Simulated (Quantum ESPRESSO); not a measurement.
Worked example: self-consistent single point of Mg₁₄CdCo (P-6m2, 16 atoms in the cell) in Quantum ESPRESSO.

Level of theory: PBEsol, SSSP 1.1.2 efficiency (PBE) pseudopotentials (plane waves; Quantum ESPRESSO).

```yaml
crystal:
  lattice:
    - [6.28492, 0.00000, 0.00000]
    - [-3.14246, 5.44290, 0.00000]
    - [0.00000, 0.00000, 9.90917]
  atoms:
    - { symbol: Mg, position: [0.99644, 0.49822, 0.00000] }
    - { symbol: Mg, position: [0.50178, 0.00356, 0.00000] }
    - { symbol: Mg, position: [0.50178, 0.49822, 0.00000] }
    - { symbol: Mg, position: [0.00157, 0.50079, 0.50000] }
    - { symbol: Mg, position: [0.49922, 0.99843, 0.50000] }
    - { symbol: Mg, position: [0.49922, 0.50079, 0.50000] }
    - { symbol: Mg, position: [0.15981, 0.84019, 0.23955] }
    - { symbol: Mg, position: [0.68038, 0.84019, 0.76045] }
    - { symbol: Mg, position: [0.15981, 0.31962, 0.23955] }
    - { symbol: Mg, position: [0.15981, 0.84019, 0.76045] }
    - { symbol: Mg, position: [0.68038, 0.84019, 0.23955] }
    - { symbol: Mg, position: [0.15981, 0.31962, 0.76045] }
    - { symbol: Mg, position: [0.66667, 0.33333, 0.25212] }
    - { symbol: Mg, position: [0.66667, 0.33333, 0.74788] }
    - { symbol: Cd, position: [0.00000, 0.00000, 0.50000] }
    - { symbol: Co, position: [0.00000, 0.00000, 0.00000], spin: 3.0 }
```
(The spins are starting values, not results.)

Reference input (self-consistent single point, DFT, PBEsol, plane waves, SSSP 1.1.2 efficiency (PBE) pseudopotentials): ecutwfc = 50 Ry; ecutrho = 400 Ry; occupations = smearing; smearing = marzari-vanderbilt; degauss = 0.0099958 Ry; nspin = 2; input_dft = pbesol; K_POINTS = automatic 4 4 2 0 0 0; conv_thr = 1e-10 Ry; mixing_beta = 0.3. This run's input differs from it in these lines:

```diff
@@ -18,3 +18,3 @@
  smearing = 'marzari-vanderbilt',
- degauss = 0.0099958,
+ degauss = 0.002205,
  nspin = 2,
@@ -49,3 +49,3 @@
 K_POINTS {automatic}
-4 4 2  0 0 0
+5 5 3  0 0 0
```

Log, with long lists cut:

```
     Self-consistent Calculation

     iteration #  1     ecut=    50.00 Ry     beta= 0.30

     total energy              =    -876.25738852 Ry
     estimated scf accuracy    <       6.29497136 Ry

     total magnetization       =     1.12 Bohr mag/cell
     absolute magnetization    =     1.32 Bohr mag/cell

     iteration #  2     ecut=    50.00 Ry     beta= 0.30

     total energy              =    -875.22177442 Ry
     estimated scf accuracy    <      70.93644757 Ry

     total magnetization       =     0.63 Bohr mag/cell
     absolute magnetization    =     0.65 Bohr mag/cell

     iteration #  3     ecut=    50.00 Ry     beta= 0.30

   [... lines left out ...]
     atom   6 (R=0.193)  charge=  0.8376  magn= -0.0112
     atom   7 (R=0.193)  charge=  0.8552  magn= -0.0191
     atom   8 (R=0.193)  charge=  0.8552  magn= -0.0191
     atom   9 (R=0.193)  charge=  0.8552  magn= -0.0191
     atom  10 (R=0.193)  charge=  0.8552  magn= -0.0191
     atom  11 (R=0.193)  charge=  0.8552  magn= -0.0191
     atom  12 (R=0.193)  charge=  0.8552  magn= -0.0191
     atom  13 (R=0.193)  charge=  0.8821  magn= -0.0072
     atom  14 (R=0.193)  charge=  0.8821  magn= -0.0072
     atom  15 (R=0.204)  charge= 10.8382  magn= -0.0093
     atom  16 (R=0.193)  charge= 16.1504  magn=  1.0567
     End of self-consistent calculation

     the Fermi energy is     4.6797 ev

!    total energy              =    -878.53155324 Ry
     estimated scf accuracy    <          5.2E-11 Ry
     smearing contrib. (-TS)   =      -0.00006069 Ry
     internal energy E=F+TS    =    -878.53149255 Ry

     total magnetization       =     0.53 Bohr mag/cell
     absolute magnetization    =     1.61 Bohr mag/cell

     convergence has been achieved in  31 iterations

     Forces acting on atoms (cartesian axes, Ry/au):

     atom    1 type  1   force =    -0.00029401   -0.00016974    0.00000000
     atom    2 type  1   force =     0.00000000    0.00033949    0.00000000
     atom    3 type  1   force =     0.00029401   -0.00016974    0.00000000
     atom    4 type  1   force =     0.00104954    0.00060595    0.00000000
   [... lines left out ...]

     Total force =     0.010085     Total SCF correction =     0.000001

          total   stress  (Ry/bohr**3)                   (kbar)     P=      -11.56
  -0.00011111   0.00000000   0.00000000          -16.34        0.00        0.00
   0.00000000  -0.00011111   0.00000000            0.00      -16.34        0.00
   0.00000000   0.00000000  -0.00001352            0.00        0.00       -1.99

   JOB DONE.
```

The run converged in 31 iterations. Against the reference run the free energy drops by 1.5 meV/atom, the pressure stays near -1.16 GPa while the zz stress (positive for compression) goes from -1.05 to -0.20 GPa, the largest force goes from 0.050 to 0.100 eV/Å and the size of the net moment goes from 0.08 to 0.03 μB/atom. Smearing and k-mesh changed together, so these shifts can't be assigned to either alone. Both meshes are coarse for a metal, above all with the narrower smearing: the moment, the forces and the zz stress aren't converged here.

The starting cell comes from a database of computed structures (which also holds hypothetical and non-ambient phases and stackings), without a prior relaxation at this level. With one magnetic atom in the cell only a parallel order is possible.

Cost on one core of a shared machine: roughly 20 min.
